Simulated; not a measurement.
The reference is Cs3Bi (space group Fm-3m, No. 225; a = 9.507 Å; a cell from a computed database, its experimental status unchecked).

(Cell as relaxed with PBE.)

Levels (PAW): PBE (420 eV, without spin-orbit coupling); r2SCAN (500 eV, no spin-orbit coupling).

Each level relaxes its own structure.

| quantity | PBE | r2SCAN |
|---|---|---|
| volume per atom | 53.71 Å³ | ___ |
| lattice parameter a | 9.507 Å | ___ |
| band gap | 0.21 eV | ___ |
| gap character | indirect, X → Γ | ___ |
| electron mass | 0.10 mₑ | ___ |
| hole mass (degenerate bands, along [100]) | 0.40, 0.88 mₑ | ___ |

Problem. Predict the r2SCAN column.

Solution. 
- volume per atom, r2SCAN: 51.39 Å³
- lattice parameter a, r2SCAN: 9.368 Å
- band gap, r2SCAN: 0.81 eV
- gap character, r2SCAN: indirect, X → Γ
- electron mass, r2SCAN: 0.16 mₑ
- hole mass (degenerate bands, along [100]), r2SCAN: 0.47, 0.86 mₑ

PBE's volume per atom lies 2.32 Å³ above r2SCAN's (4.5 %); PBE's lattice parameter a lies 0.139 Å above r2SCAN's (1.5 %); PBE's band gap lies 0.591 eV below r2SCAN's; the two agree on the gap character. Neither level is exact; r2SCAN is the comparison here, not a measurement.

With Bi present, leaving out spin-orbit coupling can change the band edges. Effective masses come from finite differences of ±0.01 Å⁻¹. No phonon test of stability was made.
